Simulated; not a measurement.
Step 1 of the relaxation of S on the P site in zinc-blende GaP, charge +1: positions (Å) and forces (eV/Å). All values below come from PBE, PAW (plane waves to 420 eV). 2×2×2 shifted k-points, no spin polarisation. The relaxation began from host sites, with small random moves. Other starts of this defect can end lower.

```
64
Lattice="11.0145 0.0000 0.0000 0.0000 0.0000 -11.0145 0.0000 11.0145 0.0000" Properties=species:S:1:pos:R:3:forces:R:3 pbc="T T T"
Ga    -0.0048    -0.0051    -0.0056    0.2463   -0.2224    0.2591
Ga    -0.0362     2.7762    -2.7958   -0.0860   -0.8062   -0.2298
Ga     2.7514     2.7100     0.0411    0.7802    0.2916   -0.0125
Ga     2.7449     0.0013    -2.7517   -0.1291   -0.0941   -0.2571
S      1.3400     4.0834    -1.3712    0.3446    0.5299   -0.0034
P      1.4072     1.4006    -4.1764   -0.3283   -0.1129    0.5852
P      4.0817     1.3905    -1.4090    0.4357    0.0191    0.2660
P      4.0982     4.0942    -4.1658    0.2948    0.3390    0.5138
Ga     0.0020     5.5569     0.0337   -0.2699   -0.2829    0.4763
Ga     0.0023     8.2560    -2.7465    0.0555   -0.1078   -0.1309
Ga     2.7452     8.2602    -0.0032    0.4460    0.2385   -0.3656
Ga     2.7879     5.5505    -2.7772    0.1693   -0.1846   -0.4035
P      1.3704     9.6438    -1.3784    0.0823   -0.1221   -0.0727
P      1.3983     6.8610    -4.1815   -0.3679    0.1991    0.6887
P      4.1761     6.8495    -1.3947   -0.5720    0.3710    0.3255
P      4.1259     9.6395    -4.1380    0.0030   -0.0758    0.1468
Ga     0.0017    -0.0020    -5.4987   -0.0120    0.0237   -0.1154
Ga    -0.0089     2.7529    -8.2622    0.2910   -0.2212    0.0027
Ga     2.7608     2.7550    -5.5125   -0.0787   -0.0634   -0.4253
Ga     2.7568    -0.0013    -8.2526    0.0720   -0.0446   -0.0812
P      1.3756     4.1229    -6.8793   -0.0320    0.0474   -0.2049
P      1.4167     1.3762    -9.6825   -0.7535   -0.2224    0.6728
P      4.1224     1.3789    -6.8875    0.1418   -0.0169   -0.0006
P      4.1322     4.1904    -9.6360   -0.1410   -0.6232   -0.2210
Ga     0.0083     5.5070    -5.5108    0.0473    0.0496   -0.3515
Ga    -0.0054     8.2558    -8.2660   -0.0814    0.0577    0.0812
Ga     2.7489     8.2537    -5.5100    0.2705    0.1828   -0.1724
Ga     2.7499     5.5002    -8.2650   -0.1642    0.2512    0.1687
P      1.3719     9.6310    -6.8874   -0.0294    0.0339    0.0106
P      1.4012     6.9287    -9.6696   -0.0726   -0.5665    0.4064
P      4.1244     6.8869    -6.8901    0.0553   -0.0980    0.0774
P      4.1307     9.6321    -9.6307    0.0257    0.0128   -0.1201
Ga     5.5109     0.0075     0.0034   -0.2313    0.0343   -0.0213
Ga     5.4997     2.7581    -2.7556    0.0108   -0.0484   -0.1129
Ga     8.2601     2.7448    -0.0015   -0.1025   -0.1120   -0.1975
Ga     8.2634    -0.0068    -2.7482    0.1254    0.1649   -0.0212
P      6.8809     4.1273    -1.3846    0.0438   -0.0213    0.0645
P      6.8930     1.3756    -4.1307   -0.0943   -0.0023    0.1301
P      9.6834     1.3604    -1.3415   -0.4163    0.3672   -0.4952
P      9.6704     4.1807    -4.1324   -0.4379   -0.2139    0.0106
Ga     5.5055     5.5161    -0.0009    0.3637   -0.1381    0.0155
Ga     5.5127     8.2543    -2.7508    0.0190    0.1801   -0.2705
Ga     8.2575     8.2575    -0.0076    0.0065    0.0829    0.2089
Ga     8.2644     5.5155    -2.7527   -0.0100   -0.0062    0.1511
P      6.8817     9.6446    -1.3821    0.0002   -0.1018    0.0593
P      6.8830     6.8768    -4.1253    0.0518    0.0531   -0.0145
P      9.6607     6.8550    -1.3297   -0.1851    0.2644   -0.6815
P      9.6403     9.6460    -4.1281    0.0023   -0.1990    0.0706
Ga     5.5109    -0.0075    -5.5107    0.0220    0.0519   -0.0525
Ga     5.5090     2.7470    -8.2667   -0.0844    0.0459    0.0058
Ga     8.2569     2.7503    -5.4999    0.1425    0.0605   -0.0493
Ga     8.2653     0.0051    -8.2669    0.0101   -0.0813    0.1387
P      6.8758     4.1304    -6.8806    0.1187   -0.0229   -0.0287
P      6.8912     1.3722    -9.6347   -0.0774    0.0893   -0.0889
P      9.6440     1.3713    -6.8808   -0.0423    0.0386   -0.0092
P      9.6453     4.0746    -9.6582    0.0783    0.6373    0.1177
Ga     5.5074     5.5008    -5.5010   -0.1373    0.0929   -0.0864
Ga     5.5042     8.2581    -8.2529    0.0924    0.0004   -0.0513
Ga     8.2540     8.2623    -5.5017    0.0232    0.0564   -0.0069
Ga     8.2649     5.5137    -8.2561    0.0503   -0.1926   -0.1239
P      6.8925     9.6364    -6.8868   -0.0551    0.0116   -0.0219
P      6.8896     6.8776    -9.6408   -0.0541    0.0942    0.0204
P      9.6307     6.8843    -6.8784    0.1433   -0.0247   -0.0246
P      9.6381     9.6345    -9.6293   -0.0198    0.0565   -0.1477
```

The cell's energy here lies 0.36 eV above the relaxed end, reached after 4 steps.
